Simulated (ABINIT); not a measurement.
## A short convergence ladder for Au (Fm-3m, 1 atom in the cell)

```xyz
1
Lattice="0.0000 2.0339 2.0339 2.0339 0.0000 2.0339 2.0339 2.0339 0.0000" Properties=species:S:1:pos:R:3 pbc="T T T"
Au     0.0000     0.0000     0.0000
```

Base method: PBEsol, norm-conserving pseudopotentials (PseudoDojo nc-sr-04 PBEsol standard) (plane waves; ABINIT).

Base settings: pseudos = [Au.upf]; ecut = 38 Ha; occopt = 3; tsmear = 0.1 eV; ngkpt = 8 8 8; nshiftk = 1; shiftk = 0 0 0; potentials = PseudoDojo nc-sr-04 PBEsol standard; nband = 15; kptopt = 1.

The count of work is k-points × plane waves × bands × iterations; it is no time. Core times come from one kind of shared machine, to one figure; runs under 30 s give none.

**The size of a vacancy's supercell**

On Au (Fm-3m, 2 atoms in the cell), and larger cells.

Steps: 2 x 1 x 1 supercell, one Au atom taken out, nothing relaxed; 2 x 2 x 1 supercell, one Au atom taken out, nothing relaxed; and so on, with the mesh thinned in proportion.

Only quantities that move along the ladder and can be compared are tabulated.

```csv
atoms,unrelaxed vacancy energy (eV),count of work / last,core time / last (rough)
2,0.658,0.33,0.1
4,0.491,1.2,0.4
8,0.477,1.0,1
```

Smallest size that holds the unrelaxed vacancy energy within 0.05 eV of the last step, with all finer ones: 4, at about 0.4 of the last step's time; the step before is off by 0.18 eV. The last step, 2 x 2 x 2 on a 4 x 4 x 4 mesh, is itself very small, with one site in eight empty, and the k-point density is the same at every step. Agreement with it does not show convergence to the energy of an isolated vacancy.

On the base run: the starting cell has typed, rounded lattice constants, without a prior relaxation at this level. Its lattice was rescaled by up to half a per cent.
